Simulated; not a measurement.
The parent structure is PbS in the rock salt structure (space group Fm-3m, No. 225; a = 5.9027 Å). Axes: x, y, z lie along the cube axes.

Now apply this change: the symmetric strain tensor [-0.0172 -0.0013 -0.0001; -0.0013 -0.0127 -0.0041; -0.0001 -0.0041 0.0195]; the atoms relax in the strained cell.

Levels (PAW): PBEsol (420 eV, spin-orbit coupling left out); r2SCAN (500 eV, spin-orbit coupling left out).

The geometry is relaxed with PBEsol.

| Quantity | Result |
|---|---|
| PBEsol smallest direct gap | 0.11 eV |
| PBEsol pressure | 0.85 GPa |
| PBEsol lowest conduction level above the VBM at special points | R 0.07 eV; Z 0.08 eV; Y 0.12 eV; X 0.13 eV |

Predict the smallest direct gap, pressure and lowest conduction level above the VBM at special points from r2SCAN.

The smallest direct gap goes up by 0.35 eV, from 0.11 eV to 0.46 eV; the pressure rises by 2.37 GPa (0.85 GPa → 3.22 GPa); the lowest conduction level above the VBM at special points goes from R 0.07 eV; Z 0.08 eV; Y 0.12 eV; X 0.13 eV to R 0.42 eV; Z 0.43 eV; Y 0.47 eV; X 0.48 eV.

Single points use the geometry relaxed with PBEsol. Their cutoffs differ, which shifts pressures a little. With Pb present, leaving out spin-orbit coupling can change the band edges. No phonon test of stability was made. The base started in P3_121 and relaxed to Fm-3m at this level. A zero or small gap of PbS can be the functional's error rather than a property of the material. Labels are those of the standard path for the cell's own space group.
